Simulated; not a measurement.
A (0001) superlattice of 6 layers of CdO and 6 of ZnS (both in the wurtzite type), in-plane lattice that of CdO; the cell holds Cd6O6Zn6S6 (CdO and ZnS held in this type, which need not be the stable form). The layers are 17.4 Å (CdO) and 19.4 Å (ZnS) thick, and the averaged potential energy of an electron has a slope of +3.4 MV/cm × e in CdO.

Method: PBE (plane waves to 420 eV, PAW). Scalar-relativistic, without spin–orbit coupling. Its k-point mesh 12×12×1, Fermi–Dirac width 0.01 eV. At this level the supercell has no gap (its bands overlap by 0.06 eV on the mesh), so free carriers partly screen the fields.

Problem. What slope does periodicity ask of ZnS, and what drop builds up across CdO?

Solution. The potential must return over a period, so the slope in ZnS is −(+3.4) × 17.4 / 19.4 = -3.0 MV/cm × e if the steps at the two interfaces cancel; the supercell shows -2.5. The drop across CdO is 0.59 eV.
